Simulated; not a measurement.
DFT, PBE, plane waves, the program's default PAW files: fcc Cu, atoms displaced, 4 atoms. Basis and mesh were picked for this test and aren't claimed converged.

Input:
```yaml
crystal:
  lattice:
    - [3.615, 0.0, 0.0]
    - [0.0, 3.615, 0.0]
    - [0.0, 0.0, 3.615]
  atoms:
    - { symbol: Cu, position: [0.004751, 0.999414, 0.001307] }
    - { symbol: Cu, position: [0.996967, 0.500822, 0.510135] }
    - { symbol: Cu, position: [0.510636, 0.006328, 0.50275] }
    - { symbol: Cu, position: [0.499845, 0.50071, 0.0011] }
kpoints:
  mp_grid: { grid: [10, 10, 10] }
hamiltonian:
  xc: pbe
  pseudopotentials: { kind: paw }
scf:
  occupations: { method: fermi_dirac, width: 0.1 }
  mixing: { algorithm: broyden, beta: 0.1 }
output:
  forces: true
```

```bash
OMP_NUM_THREADS=64 DFT_TIMINGS=1 dft run --backend cpu --threads 64 --max-ram 200GiB --events-out run.ndjson --runs-dir run.runs --progress --plain run.yaml
```

The program reports k-points after symmetry: 504, bands at the start: 43, electrons: 76, plane waves at Γ: 925, cutoff (eV): 420, FFT grid: 25×25×25, symmetry operations: 1.

Hardware: Arm Neoverse V2, 96 cores on 1 socket, no SMT, 1 L3 cache group.

On 64 threads this takes 2.7 s. Times are wall-clock medians of two to five runs, from launch to exit, with nothing else on the machine. Processes are pinned to neighbouring cores unless said otherwise. Build: release build for Arm (Neoverse V2), one process with threads. Other compilers and libraries give other times. Scratch files lie in a memory file system.

Question: Make this run faster without changing its result beyond 1.0 meV/atom in energy, 10 meV/Å in forces (largest component). Keep to 64 cores.

Answer: This is not unique; one that fits is going from scf.mixing.beta = 0.1 to scf.mixing.beta = 0.7, one of the fastest among the values tried that keep the result.

```diff
-  mixing: { algorithm: broyden, beta: 0.1 }
+  mixing: { algorithm: broyden, beta: 0.7 }
```

Time: 2.7 s to 1.9 s (1.4× as fast). The largest move is in band solves (diag): 1.9 s to 1.2 s. The band solves carry the change: the iterations make 513774 against 315896 applications of H to a band, at 0.0036 against 0.0038 ms of diag time each. SCF iterations go from 9 to 6; applications of H to a band go from 517880 to 320005. These two results differ by: energy under 0.001 meV/atom, forces (largest component) 0.0069 meV/Å. Others tried (where no scf.mixing.algorithm is named, it is not set either, in place of broyden): scf.mixing.ndim = 4, scf.mixing.beta = not set (1.8 s); scf.mixing.ndim = 16, scf.mixing.beta = not set (1.8 s); scf.mixing.beta = not set (1.8 s); scf.mixing.algorithm = broyden, scf.mixing.preconditioner = kerker, scf.mixing.q_tf = 1.5 1/Å, scf.mixing.beta = not set (1.8 s); scf.mixing.algorithm = broyden, scf.mixing.preconditioner = none, scf.mixing.beta = not set (1.9 s); scf.mixing.algorithm = broyden, scf.mixing.preconditioner = kerker, scf.mixing.q_tf = 0.5 1/Å, scf.mixing.beta = not set (1.9 s); scf.mixing.preconditioner = kerker, scf.mixing.beta = not set (1.9 s); scf.mixing.preconditioner = local_kerker, scf.mixing.beta = not set (1.9 s); scf.mixing.preconditioner = kerker_dos, scf.mixing.beta = not set (1.9 s); scf.mixing.algorithm = msr1, scf.mixing.beta = not set (1.9 s); scf.mixing.preconditioner = ldos, scf.mixing.beta = not set (1.9 s); scf.mixing.preconditioner = none, scf.mixing.beta = not set (2.0 s); scf.mixing.ndim = 4, scf.mixing.algorithm = anderson, scf.mixing.beta = not set (2.0 s); scf.mixing.algorithm = broyden, scf.mixing.beta = 0.3 (2.0 s); scf.mixing.algorithm = broyden, scf.mixing.preconditioner = kerker, scf.mixing.beta = not set (2.2 s); scf.mixing.ndim = 16, scf.mixing.algorithm = anderson, scf.mixing.beta = not set (2.2 s); scf.mixing.algorithm = broyden, scf.mixing.beta = not set (2.2 s); scf.mixing.algorithm = anderson, scf.mixing.beta = not set (2.2 s); scf.mixing.algorithm = broyden, scf.mixing.beta = 1 (2.4 s); scf.mixing.ndim = 1, scf.mixing.algorithm = anderson, scf.mixing.beta = not set (21 s).
